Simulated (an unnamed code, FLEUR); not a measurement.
A FLEUR input for a self-consistent single point of LaMg6Mo (Amm2, 8 atoms in the cell) (DFT, LDA (Perdew-Zunger), all-electron FLAPW (FLEUR), scalar-relativistic valence):

Input of the input generator:

```
LaMg6Mo crystal
&input film=f /
4.9891390000 0.0000000000 0.0000000000
0.0000000000 3.2450550000 5.7849340000
0.0000000000 -3.2450550000 5.7849340000
1.8897261246
1.0 1.0 1.0

8
57 0.0000000000 0.8009600000 0.8009600000
12 0.0000000000 0.3314700000 0.8134700000
12 0.0000000000 0.8134700000 0.3314700000
12 0.0000000000 0.3352300000 0.3352300000
12 0.5000000000 0.1899100000 0.6660700000
12 0.5000000000 0.6660700000 0.1899100000
12 0.5000000000 0.1715200000 0.1715200000
42 0.5000000000 0.6913500000 0.6913500000

&comp jspins=1 /
&exco xctyp='pz' /
&kpt div1=4 div2=3 div3=3 gamma=t /
&end /
```

```xml
<?xml version="1.0" encoding="UTF-8" standalone="no"?>
<fleurInput fleurInputVersion="0.39">
   <comment>
      LaMg6Mo crystal                                                                                     
   </comment>
   <calculationSetup>
      <cutoffs Kmax="4.1" Gmax="12.3" GmaxXC="12.3" numbands="0"/>
      <scfLoop itmax="60" minDistance="0.00001" maxIterBroyd="40" imix="Anderson" alpha="0.05" precondParam="0.0" spinf="2.0"/>
      <coreElectrons ctail="T" frcor="F" kcrel="0" coretail_lmax="0"/>
      <xcFunctional name="pz" relativisticCorrections="F"/>
      <magnetism jspins="1"/>
      <soc l_soc="F" theta="0.0" phi="0.0" spav="F"/>
      <expertModes spex="0" secvar="F"/>
      <geometryOptimization l_f="T" forcealpha="1.0" forcemix="BFGS" epsdisp="0.00001" epsforce="0.00001"/>
      <ldaU l_linMix="F" mixParam="0.05" spinf="1.0"/>
   </calculationSetup>
   <cell>
      <bzIntegration valenceElectrons="85.0" mode="gauss" fermiSmearingEnergy="0.00183747">
         <kPointListSelection listName="default-1"/>
         <!-- k-points included here -->
         <xi:include xmlns:xi="http://www.w3.org/2001/XInclude" href="kpts.xml"> </xi:include>
      </bzIntegration>
      <!-- symmetry operations included here -->
      <xi:include xmlns:xi="http://www.w3.org/2001/XInclude" href="sym.xml"> </xi:include>
      <bulkLattice scale="1.0">
         <bravaisMatrix>
            <row-1>    9.4281063075607179     0.0000000000000000     0.0000000000000000</row-1>
            <row-2>    0.0000000000000000     6.1322652092638519    10.9319409088867747</row-2>
            <row-3>    0.0000000000000000    -6.1322652092638519    10.9319409088867747</row-3>
         </bravaisMatrix>
      </bulkLattice>
   </cell>
   <atomSpecies>
      <species name="Lanthanum (La)" element="La" atomicNumber="57">
         <mtSphere radius="2.42" gridPoints="853" logIncrement="0.015"/>
         <atomicCutoffs lmax="10" lnonsphr="8"/>
         <electronConfig flipSpins="F">
            <coreConfig>(1s1/2) (2s1/2) (2p1/2) (2p3/2) (3s1/2) (3p1/2) (3p3/2) (4s1/2) (3d3/2) (3d5/2) (4p1/2) (4p3/2) (4d3/2) (4d5/2)</coreConfig>
            <valenceConfig>(5s1/2) (5p1/2) (5p3/2) (6s1/2) (5d3/2) (5d5/2)</valenceConfig>
            <stateOccupation state="(5d3/2)" spinUp="0.2" spinDown="0.2"/>
            <stateOccupation state="(5d5/2)" spinUp="0.3" spinDown="0.3"/>
         </electronConfig>
         <energyParameters s="6" p="6" d="5" f="4"/>
         <lo type="SCLO" l="0" n="5" eDeriv="0"/>
         <lo type="SCLO" l="1" n="5" eDeriv="0"/>
      </species>
      <species name="Magnesium (Mg)" element="Mg" atomicNumber="12">
         <mtSphere radius="2.60" gridPoints="915" logIncrement="0.013"/>
         <atomicCutoffs lmax="10" lnonsphr="8"/>
         <electronConfig flipSpins="F">
            <coreConfig>(1s1/2)</coreConfig>
            <valenceConfig>(2s1/2) (2p1/2) (2p3/2) (3s1/2)</valenceConfig>
         </electronConfig>
         <energyParameters s="3" p="3" d="3" f="4"/>
         <lo type="SCLO" l="0" n="2" eDeriv="0"/>
         <lo type="SCLO" l="1" n="2" eDeriv="0"/>
      </species>
      <species name="Molybdenum (Mo)" element="Mo" atomicNumber="42">
         <mtSphere radius="2.42" gridPoints="853" logIncrement="0.015"/>
         <atomicCutoffs lmax="10" lnonsphr="8"/>
         <electronConfig flipSpins="F">
            <coreConfig>(1s1/2) (2s1/2) (2p1/2) (2p3/2) (3s1/2) (3p1/2) (3p3/2) (3d3/2) (3d5/2)</coreConfig>
            <valenceConfig>(4s1/2) (4p1/2) (4p3/2) (5s1/2) (4d3/2) (4d5/2)</valenceConfig>
            <stateOccupation state="(5s1/2)" spinUp="0.5" spinDown="0.5"/>
            <stateOccupation state="(4d3/2)" spinUp="1.0" spinDown="1.0"/>
            <stateOccupation state="(4d5/2)" spinUp="1.5" spinDown="1.5"/>
         </electronConfig>
         <energyParameters s="5" p="5" d="4" f="4"/>
         <lo type="SCLO" l="0" n="4" eDeriv="0"/>
         <lo type="SCLO" l="1" n="4" eDeriv="0"/>
      </species>
   </atomSpecies>
   <atomGroups>
      <atomGroup species="Lanthanum (La)">
         <relPos label="                   1">.0000000000 -.1990400000 -.1990400000</relPos>
         <force calculate="T" relaxXYZ="TTT"/>
      </atomGroup>
      <atomGroup species="Magnesium (Mg)">
         <relPos label="                   2">.0000000000 .3314700000 -.1865300000</relPos>
         <relPos label="                   3">.0000000000 -.1865300000 .3314700000</relPos>
         <force calculate="T" relaxXYZ="TTT"/>
      </atomGroup>
      <atomGroup species="Magnesium (Mg)">
         <relPos label="                   4">.0000000000 .3352300000 .3352300000</relPos>
         <force calculate="T" relaxXYZ="TTT"/>
      </atomGroup>
      <atomGroup species="Magnesium (Mg)">
         <relPos label="                   5">1.000/2.000 .1899100000 -.3339300000</relPos>
         <relPos label="                   6">1.000/2.000 -.3339300000 .1899100000</relPos>
         <force calculate="T" relaxXYZ="TTT"/>
      </atomGroup>
      <atomGroup species="Magnesium (Mg)">
         <relPos label="                   7">1.000/2.000 .1715200000 .1715200000</relPos>
         <force calculate="T" relaxXYZ="TTT"/>
      </atomGroup>
      <atomGroup species="Molybdenum (Mo)">
         <relPos label="                   8">1.000/2.000 -.3086500000 -.3086500000</relPos>
         <force calculate="T" relaxXYZ="TTT"/>
      </atomGroup>
   </atomGroups>
   <output dos="F" band="F" slice="F">
      <checks vchk="F" cdinf="F"/>
      <bandDOS minEnergy="-.5*Htr" maxEnergy="0.5*Htr" sigma="0.015" storeEVData="T"/>
      <vacuumDOS vacdos="F" integ="F" star="F" nstars="0" locx1="0.0" locy1="0.0" locx2="0.0" locy2="0.0" nstm="0" tworkf="0.0"/>
      <unfoldingBand unfoldBand="F" supercellX="1" supercellY="1" supercellZ="1"/>
      <plotting iplot="0" polar="F">
         <plot TwoD="T" vec1="  1.0  0.0  0.0" vec2="  0.0  1.0  0.0" vec3="  0.0  0.0  1.0" zero="  0.0  0.0  0.0" file="plot"/>
      </plotting>
      <chargeDensitySlicing numkpt="0" minEigenval="0.0" maxEigenval="0.0" nnne="0" pallst="F"/>
      <specialOutput eonly="F"/>
      <magneticCircularDichroism mcd="F" energyLo="-10.0" energyUp="0.0"/>
   </output>
  <!-- We include the file relax.xml here to enable relaxations (see documentation) -->
  <xi:include xmlns:xi="http://www.w3.org/2001/XInclude" href="relax.xml"> <xi:fallback/> </xi:include>
</fleurInput>
```

Problem. Write the same calculation as an input for the unnamed code.

Solution. This is the input that was run; spellings and numerical settings could be chosen otherwise.

Unnamed-code input:
```yaml
crystal:
  lattice:
    - [4.989139, 0.000000, 0.000000]
    - [0.000000, 3.245055, 5.784934]
    - [0.000000, -3.245055, 5.784934]
  atoms:
    - { symbol: La, position: [0.000000, 0.800960, 0.800960] }
    - { symbol: Mg, position: [0.000000, 0.331470, 0.813470] }
    - { symbol: Mg, position: [0.000000, 0.813470, 0.331470] }
    - { symbol: Mg, position: [0.000000, 0.335230, 0.335230] }
    - { symbol: Mg, position: [0.500000, 0.189910, 0.666070] }
    - { symbol: Mg, position: [0.500000, 0.666070, 0.189910] }
    - { symbol: Mg, position: [0.500000, 0.171520, 0.171520] }
    - { symbol: Mo, position: [0.500000, 0.691350, 0.691350] }
kpoints:
  mp_grid: { grid: [4, 3, 3] }
hamiltonian:
  xc: lda
  pseudopotentials: { paw: { folder: ./paw }, kind: paw }
scf:
  occupations: { method: gaussian, width: 0.05 }
output:
  forces: true
  eigenvalues: true
  stress: true
```

Basis settings and potentials, where a program has them, do not carry over. This input uses DFT, LDA (PW92), plane waves, PAW files made with PBE. LDA parametrisations can differ slightly between programs.

The starting cell comes from a database of computed structures (which also holds hypothetical and non-ambient phases and stackings), without a prior relaxation at this level. Its lattice was rescaled by a random factor within 2.5 % of one.
